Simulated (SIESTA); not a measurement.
Convergence study of the k-point mesh for Be (P-3m1, 2 atoms in the cell)

```
CELL_PARAMETERS angstrom
      1.13928    -1.97328     0.00000
      1.13928     1.97328     0.00000
      0.00000     0.00000     3.56210
ATOMIC_POSITIONS crystal
  Be 0.33333 0.66667 0.26404
  Be 0.66667 0.33333 0.75000
```

Computed with SIESTA 5.4.2 with GGA PBE, numerical atomic orbitals DZP, PseudoDojo PBE standard norm-conserving potentials (rewritten from UPF to PSML).

Base settings: XC.functional = GGA; XC.authors = PBE; potentials = PseudoDojo PBE standard; PAO.BasisSize = DZP; PAO.EnergyShift = 0.005 Ry; MeshCutoff = 300 Ry; kgrid.MonkhorstPack = 14 14 8; OccupationFunction = FD; ElectronicTemperature = 1160.45 K; PAO.Polarization.NonPerturbative = true.

The second cell is the first with its lattice scaled by 0.98.

Only quantities that move along the ladder and can be compared are tabulated.

Core times come from one kind of shared machine, to one figure; runs under 30 s give none.

The starting cell has typed, rounded lattice constants, without a prior relaxation at this level. Its lattice was rescaled by up to half a per cent. One atom was moved a little off its site on purpose. Values carry the incompleteness of an atom-centred basis.

Steps (kgrid.MonkhorstPack): 3 3 2; 4 4 2; 4 4 3; 6 6 3; 7 7 4; 9 9 5; 12 12 7; 14 14 8; 16 16 9; 19 19 11; 24 24 13; 26 26 15.

Q: What is the coarsest kgrid.MonkhorstPack that holds the pressure within 1 GPa of the last step, with all finer ones?

A: 4 4 3; the step before is off by 1.6 GPa.

Q: What is the coarsest kgrid.MonkhorstPack that holds the free energy within 5 meV/atom of the last step, with all finer ones?

A: 12 12 7; the step before is off by 5.5 meV/atom.

Q: What is the coarsest kgrid.MonkhorstPack that holds the forces within 0.01 eV/Å of the last step, with all finer ones?

A: 12 12 7; the step before is off by 0.012 eV/Å.

```csv
kgrid.MonkhorstPack,free energy less the last step's (meV/atom),energy of the compressed cell less the first (meV/atom),pressure (GPa),largest difference of a force vector from the last step's (eV/Å),core time / last (rough)
3 3 2,660.08,48.16,11.52,0.040,–
4 4 2,233.83,15.68,1.21,0.006,–
4 4 3,77.50,8.69,-1.06,0.012,–
6 6 3,49.08,13.23,0.09,0.030,–
7 7 4,58.71,12.50,-0.08,0.016,–
9 9 5,-5.48,11.35,-0.45,0.012,–
12 12 7,-3.82,11.14,-0.47,0.004,–
14 14 8,4.63,11.29,-0.40,0.000,0.3
16 16 9,-1.41,11.41,-0.39,0.000,0.4
19 19 11,-0.86,11.33,-0.41,0.000,0.5
24 24 13,1.08,11.44,-0.37,0.001,0.9
26 26 15,0.00,11.36,-0.40,0.000,1
```
